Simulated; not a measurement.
Density of states of AgGaS2 (I-42d, 8 atoms in the cell).

```
CELL_PARAMETERS angstrom
     -2.82038     2.82038     5.04340
      2.82038    -2.82038     5.04340
      2.82038     2.82038    -5.04340
ATOMIC_POSITIONS crystal
  Ga 0.50000 0.50000 0.00000
  Ga 0.25000 0.75000 0.50000
  Ag 0.00000 0.00000 0.00000
  Ag 0.75000 0.25000 0.50000
  S  0.87500 0.83500 0.46000
  S  0.16500 0.62500 0.04000
  S  0.37500 0.41500 0.54000
  S  0.58500 0.12500 0.96000
```

Method of the run: PBEsol, default PAW files made with PBE (plane waves).

SCF settings: basis.ecutwfc = 420 eV; kpoints.mp_grid.grid = 7 7 7; hamiltonian.xc = pbesol; hamiltonian.pseudopotentials = {kind: paw} (the program's default PAW files); scf.occupations.method = gaussian; scf.occupations.width = 0.02 eV. Keys of the DOS step: output.dos.nscf_kmesh.grid = 7 7 7.

The starting cell has typed, rounded lattice constants, without a prior relaxation at this level. Its lattice was rescaled by a random factor within 2.5 % of one.

Total DOS (both spins), as means of the tabulated values in each energy bin; the zero is the program's Fermi level or highest filled level, and the curve is cut to this window:

```csv
E (eV),states/eV/cell
-7.75,2.75
-7.25,2.01
-6.75,1.85
-6.25,0.14
-5.75,5.90
-5.25,7.82
-4.75,14.3
-4.25,10.4
-3.75,9.45
-3.25,8.12
-2.75,3.94
-2.25,6.62
-1.75,5.49
-1.25,5.84
-0.75,2.15
-0.25,0.00
0.25,0.00
0.75,0.01
1.25,0.13
1.75,0.62
```

The gap on the SCF mesh is 1.27 eV.

Keys are those of the program.
